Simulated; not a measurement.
The parent structure is HgTe in the zinc blende structure (space group F-43m, No. 216).

```xyz
2
Lattice="0.0000 3.3253 3.3253 3.3253 0.0000 3.3253 3.3253 3.3253 0.0000" Properties=species:S:1:pos:R:3 pbc="T T T"
Hg     0.0000     0.0000     0.0000
Te     1.6627     1.6627     1.6627
```

Cartesian axes are those of the cell as printed.

All numbers come from plane-wave PAW DFT at the PBE level (unnamed code 420 eV), scalar-relativistic without spin-orbit coupling.

Strains are applied to the cell and any free atomic positions relax.

One change was made to it. Results:

| quantity | base | after |
|---|---|---|
| valley order (the lowest conduction-band minima on the path, energy above the VBM, named in the base's zone) | – | Γ 0.01 eV; L along [1-11] 0.66 eV; L along [11-1] 0.74 eV |
| pressure (mean of the normal stresses, compression positive) | 0.0 GPa | 0.0 GPa |
| energy relative to the base (free energy F) | 0 meV/atom | +0.3 meV/atom |

Question: Name the change that was made.
A. tensor shear ε_xy = +2.00 %
B. tensor shear ε_xy = +1.71 %
C. tensor shear ε_xy = +0.57 %

Answer: C, tensor shear ε_xy = +0.57 %. For comparison, the valley order in the other runs: tensor shear ε_xy = +1.71 % gives Γ 0.01 eV; L along [1-1-1] 0.53 eV; L along [111] 0.77 eV; tensor shear ε_xy = +2.00 % gives Γ 0.01 eV; L along [1-1-1] 0.50 eV; L along [111] 0.78 eV.

Spin-orbit coupling, missing from the scalar runs, can matter with Hg and Te. No phonon test of stability was made. All final runs are without spin polarisation.
